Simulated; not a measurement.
Fluorite NiSi2, treated with PBE (PAW).

A relaxed, unreconstructed slab of the (111) face has 18 atoms, two equal faces of 12.843 Å² each and an energy of -42672.7817 eV. A bulk cell of 9 atoms with the same orientation and in-plane k mesh has -21337.2202 eV. Energies are extrapolated to zero smearing.

Numerical settings: plane-wave cutoff 500 eV, 18×18×1 k mesh (along the axes of the cell as run), Fermi–Dirac smearing 0.05 eV, scalar-relativistic PAW data made under PBE.

Worked out: γ = (E_slab − N E_bulk per atom)/2A = [-42672.7817 − 18 × (-21337.2202/9)]/(2 × 12.843) = 0.0646 eV/Å². With 16.022 J/m² per eV/Å² this is 1.03 J/m², or 0.83 eV per surface cell and face.
